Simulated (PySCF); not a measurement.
PySCF 2.14.0, B3LYP/def2-svp, df: W(NH)2(NH2)(NMe2) (C[N](C)[W](=[NH])(=[NH])[NH2]), 17 atoms. The geometry is a generated start, not checked to be a minimum at this level.

```yaml
task: energy
method: b3lyp
basis: def2-svp
two_electron_scheme: density fitting
mol.max_memory: 3000 MB
mf.max_cycle: 100
mf.init_guess: minao (default)
mf.DIIS: CDIIS (default)
mf.diis_space: 8 (default)
mf.conv_tol: 1e-09 (default)
mf.grids.level: 3 (default)
effective_core_potentials: those of the basis set, past Kr
basis_functions: 166
grid_points: 206232
```

```xyz
17

W     -0.3283    -0.7354    -0.8595
N      0.1754    -2.3883    -0.4028
H      0.5801    -3.3270    -0.3869
N      0.3091    -0.1835    -2.4349
H      0.7667    -0.1566    -3.3483
N     -2.3524    -0.6725    -0.8992
H     -2.9165    -0.1322    -1.5623
H     -2.9607    -1.3943    -0.5006
N      0.3177     0.5265     0.5315
C      0.4561     0.1384     1.9298
C      0.9869     1.7992     0.3000
H      1.5175     0.0330     2.2113
H      0.0103     0.8994     2.5899
H     -0.0534    -0.8161     2.1069
H      0.5512     2.5919     0.9299
H      2.0582     1.7293     0.5452
H      0.8821     2.0883    -0.7500
```

Charge 0 and multiplicity 1 are set for this test and not shown to be the ground state.

One run each on 2 threads, 1 BLAS thread. Values of level_shift (Hartree) tried: 0 (default), 0.1, 0.3, 1.

Problem. Which value of level_shift (Hartree) needs the fewest Fock builds, and what happens away from it?

Solution. Fewest Fock builds, within one of each other: 0 (default) with 15, 0.1 with 15. The count rises to 41 at 1. All converge to one solution.

```csv
level_shift (Hartree),Fock builds,end
0 (default),15,same solution
0.1,15,same solution
0.3,17,same solution
1,41,same solution
```
